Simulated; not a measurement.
Surface energy of faces of germanium in PBE and in r2SCAN, in the program (plane waves, PAW). Symmetric slabs relaxed with PBE from ideal cuts in 1x1 cells (the lowest computed cut and spin start of each face; real faces may reconstruct in larger cells, and (110), whose top atoms were held level by symmetry, may buckle even in the 1x1 cell); r2SCAN values are single points on them, with the bulk at the same level. No spin-orbit coupling, no U.

```tsv
face	PBE (J/m²)	r2SCAN (J/m²)
(100)	1.39	1.67
(110)	1.23	1.49
(111)	1.04	1.25
(210)	0.95	?
(211) (like top atoms buckled by 0.8 Å)	1.04	1.28
(221) (4 Ge–Ge bonds formed)	0.98	1.26
(310) (4 Ge–Ge bonds formed)	0.98	1.27
(311)	1.06	1.33
(320) (2 Ge–Ge bonds formed)	0.91	1.16
```

Task: Fit a straight line y = a·x + b by least squares to the 8 complete rows (x: PBE (J/m²); y: r2SCAN (J/m²)).

Result: the means are x̄ = 1.0788 and ȳ = 1.3388; Σ(x − x̄)² = 0.17109 and Σ(x − x̄)(y − ȳ) = 0.17659, so a = 1.032 and b = ȳ − a·x̄ = 0.225. The largest residual is 0.049.

Task: What does the line predict for the withheld row, (210), and what did the calculation give?

Result: the line gives 1.21; the calculation gave 1.22, a miss of 0.01, of the size of the fitted rows' scatter and rounding.

The program is an electronic-structure code.
